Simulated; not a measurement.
Cl on the 1x1 (0001) surface of V2AlC (cut with top plane Al), one in a 1x1 cell, energies for each (7.3 Å²). Energies are against ½ Cl2(g), without zero-point or thermal terms; each row is named by its start.

Computed with PBE (plane waves to 420 eV, PAW).

Slab: 10 atoms, 13.1 Å thick at the start under the adsorbate; k 12x12x1, smearing 0.1 eV, dipole-corrected; 4 atoms held, the rest relaxed; each run with such symmetry as its start has; no spin, no spin-orbit, no U, no dispersion correction.

A negative adsorption energy means that the adsorbate is more stable on the surface than in its reference. Heights count from the host atoms within 0.3 Å of the top one.

| starting site | E_ads (eV) | height (Å) | nearest host atom (Å) | bonded to | Δ work function (eV) | lateral drift (Å) |
|---|---|---|---|---|---|---|
| top Al | -1.30 | 2.14 | Al 2.14 | Al | 1.50 | 0.0 |
| hollow Al-Al-Al over C at depth 3.3 Å | -1.66 | 1.73 | Al 2.41 | Al | 0.42 | 0.0 |
| hollow Al-Al-Al over V at depth 2.2 Å | -1.28 | 1.77 | Al 2.44 | Al | 0.25 | 0.0 |
| bridge Al-Al (span 2.9 Å) | -1.66 | 1.72 | Al 2.41 | Al | 0.41 | 0.8 |
